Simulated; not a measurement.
Results of r²SCAN-D4 (plane waves, PAW) for antifluorite Rb2S.

Settings: plane-wave cutoff 500 eV, 10×10×10 k mesh, Fermi–Dirac smearing 0.05 eV, scalar-relativistic PAW data made under PBE.

Cell (relaxed at this level):

```cif
data_Rb2S
_chemical_formula_sum 'Rb2 S1'
_space_group_name_H-M_alt 'P 1'
_space_group_IT_number 1
_cell_length_a 5.47623
_cell_length_b 5.47623
_cell_length_c 5.47623
_cell_angle_alpha 60.000
_cell_angle_beta 60.000
_cell_angle_gamma 60.000
loop_
_space_group_symop_operation_xyz
  'x, y, z'
loop_
_atom_site_label
_atom_site_type_symbol
_atom_site_fract_x
_atom_site_fract_y
_atom_site_fract_z
_atom_site_occupancy
Rb1 Rb 0.25000 0.25000 0.25000 1
Rb2 Rb 0.75000 0.75000 0.75000 1
S1 S 0.00000 0.00000 0.00000 1
```

Question: Give the computed band gap.

Answer: 
- band gap: 2.38 eV (on the SCF k mesh)

Spin–orbit coupling is not included.

Static lattice: no zero-point or thermal effects.
